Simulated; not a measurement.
Consider LuN in the zinc blende structure (space group F-43m, No. 216; a = 5.134 Å; a hypothetical phase, not in the database extracts checked).

(Cell as relaxed with PBE.)

Levels (PAW): PBE (420 eV, spin-orbit coupling left out); PBEsol (420 eV, no spin-orbit coupling).

Each level relaxes its own structure.

| base | PBE | PBEsol |
|---|---|---|
| volume per atom | 16.91 Å³ | 16.31 Å³ |
| lattice parameter a | 5.134 Å | 5.072 Å |
| band gap | 2.12 eV | 2.16 eV |

Perturbation: Sb takes the place of N on all its sites; the structure is relaxed again.

```json
[
 {"quantity": "shift of the gap caused by the change", "PBE": "-0.55 eV", "PBEsol": "(withheld)"},
 {"quantity": "band gap", "PBE": "1.57 eV", "PBEsol": "(withheld)"},
 {"quantity": "shortest interatomic distance", "PBE": "2.963 Å", "PBEsol": "(withheld)"}
]
```

Question: What does PBEsol give?

Answer: 
- shift of the gap caused by the change, PBEsol: -0.72 eV
- band gap, PBEsol: 1.45 eV
- shortest interatomic distance, PBEsol: 2.920 Å

PBE's shift of the gap caused by the change lies 0.17 eV above PBEsol's; PBE's band gap lies 0.12 eV above PBEsol's; PBE's shortest interatomic distance lies 0.043 Å above PBEsol's (1.5 %). Neither level is exact; PBEsol is the comparison here, not a measurement.

Spin-orbit coupling, missing from the scalar runs, can matter with Sb. Stability against distortions was not tested. As relaxed here, LuSb is a hypothetical phase, not in the database extracts checked.
